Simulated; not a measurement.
## A computed series for GaN: carrier doping

The parent structure is GaN in the zinc blende structure (space group F-43m, No. 216).

```
GaN
1.0
    0.00000     2.24904     2.24904
    2.24904     0.00000     2.24904
    2.24904     2.24904     0.00000
N Ga
1 1
Direct
  0.75000   0.75000   0.75000
  0.00000   0.00000   0.00000
```

Carriers are added at fixed cell with a uniform background; the Fermi–Dirac width is that of 300 K.

Calculations: Kohn–Sham DFT with the PBEsol functional, run with PAW and 420 eV plane waves, no spin-orbit coupling.

Notes on the quantities. Fermi level from band edge: Fermi level relative to the doped band's edge (positive inside the band; to 0.05 eV).

```tsv
change	Fermi level from band edge	gap between the host's bands
undoped	–	1.70 eV
electrons 5.0×10^20 cm⁻³	+0.90 eV	1.69 eV
electrons 7.0×10^20 cm⁻³	+1.10 eV	1.69 eV
electrons 1.0×10^21 cm⁻³	+1.25 eV	1.69 eV
electrons 2.0×10^22 cm⁻³	+2.85 eV	1.52 eV
holes 5.0×10^20 cm⁻³	+0.05 eV	1.71 eV
holes 7.0×10^20 cm⁻³	+0.10 eV	1.72 eV
holes 1.0×10^21 cm⁻³	+0.10 eV	1.73 eV
holes 2.0×10^22 cm⁻³	+0.80 eV	2.16 eV
```

Charged cell with a jellium background: band edges are those of the host's band count, energies are not comparable with the neutral cell, and many-body gap narrowing is missing. No phonon test of stability was made. This is not the structure that GaN has at room temperature and ambient pressure.
